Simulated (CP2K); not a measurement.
CP2K run on a sheet of PtS₂ (3 atoms in the cell): self-consistent single point.

Method of the run: PBE, GPW, DZVP-MOLOPT-SR-GTH basis, GTH-PBE potentials (GTH_POTENTIALS) (CP2K).

The change in words: lattice scaled in the plane by 0.98. Reference geometry:
```
PtS2
1.0
    3.43474     0.00000     0.00000
   -1.71737     2.97457     0.00000
    0.00000     0.00000    16.79262
Pt S
1 2
Direct
  0.98364   0.99940   0.49985
  0.33761   0.65825   0.58182
  0.67876   0.34236   0.41833
```

Reference input (self-consistent single point, DFT PBE, GPW, DZVP-MOLOPT-SR-GTH basis, GTH-PBE potentials (GTH_POTENTIALS)): CUTOFF = 500 Ry; REL_CUTOFF = 50 Ry; SMEAR/METHOD = GAUSSIAN; SIGMA = 0.272 eV; KPOINTS/SCHEME = MONKHORST-PACK 8 8 1; GAMMA_CENTERED = T; XC_FUNCTIONAL = PBE; Pt/BASIS_SET = DZVP-MOLOPT-SR-GTH; Pt/POTENTIAL = GTH-PBE-q18; S/BASIS_SET = DZVP-MOLOPT-SR-GTH; S/POTENTIAL = GTH-PBE-q6; METHOD = GPW. This run's input differs from it in these lines:

```diff
@@ -64,4 +64,4 @@
     &CELL
-      A 3.43474100 0.00000000 0.00000000
-      B -1.71737100 2.97457300 0.00000000
+      A 3.36604600 0.00000000 0.00000000
+      B -1.68302400 2.91508200 0.00000000
       C 0.00000000 0.00000000 16.79262400
@@ -70,5 +70,5 @@
     &COORD
-      Pt      -0.05516709    -0.00179962     8.39372594
-      S        0.02913314     1.95801268     9.77035167
-      S        1.74340395     1.01835994     7.02485840
+      Pt      -0.05406375    -0.00176362     8.39372594
+      S        0.02855014     1.91885273     9.77035167
+      S        1.70853560     0.99799290     7.02485840
     &END COORD
```

Output (repeated stretches shortened):

```
 SCF WAVEFUNCTION OPTIMIZATION

  Step     Update method      Time    Convergence         Total energy    Change
     1 NoMix/Diag. 0.30E+00      -     0.59552226      -141.0745647175 -1.41E+02
     2 Broy./Diag. 0.30E+00      -     0.13725109      -142.4215708667 -1.35E+00
     3 Broy./Diag. 0.30E+00      -     0.05944688      -141.1250634038  1.30E+00
     4 Broy./Diag. 0.30E+00      -     0.00596220      -140.6076069526  5.17E-01
     5 Broy./Diag. 0.30E+00      -     0.00154240      -140.6395118002 -3.19E-02
     6 Broy./Diag. 0.30E+00      -     0.00047237      -140.6484792478 -8.97E-03
   [... 15 lines left out ...]
    22 Broy./Diag. 0.30E+00      -     0.00000095      -140.6395114569 -3.02E-06
    23 Broy./Diag. 0.30E+00      -     0.00000019      -140.6395135228 -2.07E-06
    24 Broy./Diag. 0.30E+00      -     0.00000012      -140.6395136645 -1.42E-07
    25 Broy./Diag. 0.30E+00      -     0.00000003      -140.6395137463 -8.18E-08
  *** SCF run converged in    25 steps ***

  Overlap energy of the core charge distribution:               0.00000000118998
  Self energy of the core charge distribution:               -231.15653223070930
  Core Hamiltonian energy:                                     51.47906085540970
  Hartree energy:                                              55.28730379192836
  Exchange-correlation energy:                                -16.24934473463805
  Smearing free energy correction:                             -0.00000142945326
  Fermi energy:                                                -0.02325074950731

  Total energy:                                              -140.63951374627302
  Total energy (extrapolated to sigma->0):                   -140.63951303154639

   [... lines left out ...]

 STRESS| Analytical stress tensor [bar]
 STRESS|                        x                   y                   z
 STRESS|      x        3.68976565909E+04   1.64214195012E+02  -3.64538149052E+02
 STRESS|      y        1.64214195012E+02   4.38096168492E+04   5.50348950450E+03
 STRESS|      z       -3.64538149052E+02   5.50348950450E+03  -3.74265760691E+03
 STRESS| 1/3 Trace                                             2.56548719444E+04
```

The run converged in 25 iterations. Against the reference run the free energy rises by 38.3 meV/atom, the largest force goes from 1.399 to 1.567 eV/Å and the gap on the mesh goes from 1.410 to 1.344 eV.

The starting cell was generated: these elements placed on a structure prototype, without a prior relaxation; it need not be a known phase or ordering of this composition. Its atoms were displaced at random. For this run, on top of that: lattice scaled in the plane by 0.98. Spin-orbit coupling is off. Values carry the incompleteness of an atom-centred basis. Forces in this geometry exceed 1 eV/Å.
